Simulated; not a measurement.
What Nb → Be does to Nb

Take Nb in the bcc (W type) structure (space group Im-3m, No. 229; a = 3.310 Å) as the base.

Perturbation: full substitution Nb → Be; the structure is relaxed again.

Method: DFT with PBE, PAW potentials and a 420 eV plane-wave cutoff, scalar-relativistic without spin-orbit coupling, earlier PAW set. k-mesh 26×26×26 (Γ-centred); smearing 0.05 eV (Fermi–Dirac), for the changed cell.

The volume per atom shrinks by 10.313 Å³ (18.13 Å³ → 7.81 Å³) and the density decreases by 6.596 g/cm³ (8.51 g/cm³ → 1.92 g/cm³). The space group remains Im-3m (No. 229) and the shortest interatomic distance falls by 0.701 Å (2.866 Å → 2.165 Å). The band gap remains zero.

Final structure:

```
CELL_PARAMETERS angstrom
     -1.24997     1.24997     1.24997
      1.24997    -1.24997     1.24997
      1.24997     1.24997    -1.24997
ATOMIC_POSITIONS crystal
  Be 0.00000 0.00000 0.00000
```

Stability against distortions was not tested. For Be in this form, whether it has been made was not checked. The final runs are not spin-polarised. This is not the structure that Be has at room temperature and ambient pressure.
